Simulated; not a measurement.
Where the default PAW files enter, the runs use the earlier of the program's two default sets.

Input:

```xyz
4
Lattice="2.5539 0.0000 0.0000 0.0000 4.2268 0.0000 1.2770 0.0000 2.2118" Properties=species:S:1:pos:R:3 pbc="T T T"
B      2.5539     0.0012     1.4745
B      1.2770     2.1146     0.7373
N      2.5539     1.5839     1.4745
N      1.2770     3.6973     0.7373
```

Space group of this cell: P6_3mc, wurtzite. The cell is taken as given; by r2SCAN its mean pressure is -5.0 GPa.

These are r2SCAN (plane waves, PAW) values and carry that method's errors.

The current runs along the normal of the first two printed vectors; no spin-orbit coupling. Scaled by the factor s: all lengths (ions clamped). Meshes 14×8×14 and 12×8 across the current in all rows.

| s | mean pressure (GPa) | slowest mid-gap decay constant κ (1/Å) |
|---|---|---|
| 0.98 | 20.3 | 0.451 |
| 1.00 | -5.0 | 0.441 |
| 1.02 | -24.8 | ? |

Problem. Take the slope of the slowest mid-gap decay constant κ against ln s from the two given rows, extrapolate to s = 1.02, and say what the run there gives.

Solution. Slope = (0.451 − 0.441) / ln 0.98 = -0.495 1/Å. The line gives 0.441 + (-0.495) × ln 1.02 = 0.431 1/Å. The run gives 0.430 1/Å, 0.001 1/Å under the line, 12 % of the predicted step.
